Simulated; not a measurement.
Consider SnTe in the rock salt structure (space group Fm-3m, No. 225; a = 6.3697 Å).

Level of theory: r2SCAN, no SOC.

For the base:

The shortest interatomic distance comes out as 3.185 Å.

Perturbation: cell and atoms relaxed at a pressure of 0.9 GPa.

Question: How does this affect the shortest interatomic distance and mean gap deformation potential ΔEg/Δln V?

Answer: The shortest interatomic distance drops by 0.0205 Å (3.185 Å → 3.164 Å); the mean gap deformation potential ΔEg/Δln V comes out as +3.1 eV.

The sign of the deformation potential holds only for this calculation without spin-orbit coupling, where the small gap at L shrinks on compression. Real SnTe has an inverted gap at L, which compression widens instead. Load acts through the strain it causes; cell and atoms are relaxed under it. No phonon test of stability was made.
